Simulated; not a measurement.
Adsorption energy and surface dipole of Cl on the 1x1 (0001) surface of hcp Ru, one in a 2x1 cell, started at the site 'bridge Ru-Ru (span 2.7 Å)', worked from the runs' numbers; total energies count from the potentials' own zero.

Level of theory: PBE (plane waves to 420 eV, PAW).

Slab: 9 atoms, 6.3 Å thick at the start under the adsorbate (thin: gaps and levels are the slab's own); k 6x12x1, smearing 0.1 eV, dipole-corrected; 4 atoms held, the rest relaxed; held to the start's symmetry, so lower structures may exist; no spin, no spin-orbit, no U, no dispersion correction. At the end it is bonded to 3 Ru. In PBE it is, or lies within 0.03 eV of, the lowest of the starts that converged.

```csv
quantity,value
slab with the adsorbate,-48106.289 eV
"clean slab, same cell and mesh",-47025.264 eV
"reference, ½ Cl2(g)",-1079.444 eV
area of the cell,12.83 Å²
change of the step from the bottom to the top vacuum level,0.020 eV
```

**Question.** What is the adsorption energy against this reference?

**Answer.** E(slab + adsorbate) − E(slab) − E(reference) = -1.58 eV, so in this state the adsorbate is more stable than in the reference, at a coverage of 7.80 a nm².
